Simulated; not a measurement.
# ZrSe2, response to strain

Start from ZrSe$_{2}$ in the CdI2 type structure (space group P-3m1, No. 164; a = 3.735 Å, c = 6.032 Å; layered, stacked along the Cartesian z axis). Axes: x lies along a and z along c of the hexagonal cell.

Strains are applied to the cell and any free atomic positions relax.

All numbers come from PBE-D3(BJ), spin-orbit coupling left out.

Candidates:
(a) strain tensor (xx, yy, zz, yz, xz, xy) = (−2.83, −0.05, +1.48, +1.16, −0.96, −0.37) %
(b) tensor shear ε_xy = +1.51 %
(c) tensor shear ε_xy = −0.30 %

Notes on the quantities. energy relative to the base: free energy F.

### Question
Order them by energy relative to the base, highest first.

### Answer
(a) strain tensor (xx, yy, zz, yz, xz, xy) = (−2.83, −0.05, +1.48, +1.16, −0.96, −0.37) % (+8.6 meV/atom), (b) tensor shear ε_xy = +1.51 % (+3.1 meV/atom), (c) tensor shear ε_xy = −0.30 % (+0.1 meV/atom)

Stability against distortions was not tested. All final runs are without spin polarisation.
